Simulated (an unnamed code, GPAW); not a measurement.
An unnamed-code input for a self-consistent single point of CrB (I4_1/amd, 8 atoms in the cell) (DFT, PBEsol, plane waves, PAW files made with PBE):

Unnamed-code input:
```yaml
# CrB
crystal:
  lattice:
    - [-1.421235, 1.421235, 7.645490]
    - [1.421235, -1.421235, 7.645490]
    - [1.421235, 1.421235, -7.645490]
  atoms:
    - { symbol: Cr, position: [0.197570, 0.197570, 0.000000] }
    - { symbol: Cr, position: [0.947570, 0.447570, 0.500000] }
    - { symbol: Cr, position: [0.552430, 0.052430, 0.500000] }
    - { symbol: Cr, position: [0.802430, 0.802430, 0.000000] }
    - { symbol: B, position: [0.342270, 0.342270, 0.000000] }
    - { symbol: B, position: [0.092270, 0.592270, 0.500000] }
    - { symbol: B, position: [0.407730, 0.907730, 0.500000] }
    - { symbol: B, position: [0.657730, 0.657730, 0.000000] }
kpoints:
  mp_grid: { grid: [7, 7, 7] }
hamiltonian:
  xc: pbesol
  pseudopotentials: { paw: { folder: ./paw }, kind: paw }
scf:
  occupations: { method: gaussian, width: 0.05 }
output:
  forces: true
  eigenvalues: true
  stress: true
```

Problem. Translate this input to GPAW.

Solution. One input that does it (others would too):

```python
from ase import Atoms
from ase.units import GPa
from gpaw import GPAW, PW

atoms = Atoms(['Cr', 'Cr', 'Cr', 'Cr', 'B', 'B', 'B', 'B'],
              cell=[[-1.421235, 1.421235, 7.645490],
                    [1.421235, -1.421235, 7.645490],
                    [1.421235, 1.421235, -7.645490]],
              scaled_positions=[[0.197570, 0.197570, 0.000000],
                                [0.947570, 0.447570, 0.500000],
                                [0.552430, 0.052430, 0.500000],
                                [0.802430, 0.802430, 0.000000],
                                [0.342270, 0.342270, 0.000000],
                                [0.092270, 0.592270, 0.500000],
                                [0.407730, 0.907730, 0.500000],
                                [0.657730, 0.657730, 0.000000]],
              pbc=True)

calc = GPAW(mode=PW(900),
            xc='PBEsol',
            kpts=(7, 7, 7),
            occupations={'name': 'methfessel-paxton', 'width': 0.05, 'order': 0},
            nbands=-14,
            symmetry={'symmorphic': False, 'tolerance': 0.0005},
            maxiter=120)

atoms.calc = calc

energy = atoms.get_potential_energy()
print('Energy (eV):', round(energy, 6))
forces = atoms.get_forces()
print('Forces (eV/Ang):')
print(forces.round(5))
stress = atoms.get_stress()
print('Stress (GPa, Voigt):', (stress / GPa).round(4))
```

Basis settings and potentials, where a program has them, do not carry over. This input uses DFT PBEsol, plane waves, GPAW PAW datasets PBEsol (made by gpaw-setup).

The starting cell comes from a database of computed structures (which also holds hypothetical and non-ambient phases and stackings), without a prior relaxation at this level. For this run, on top of that: lattice scaled by 0.98.
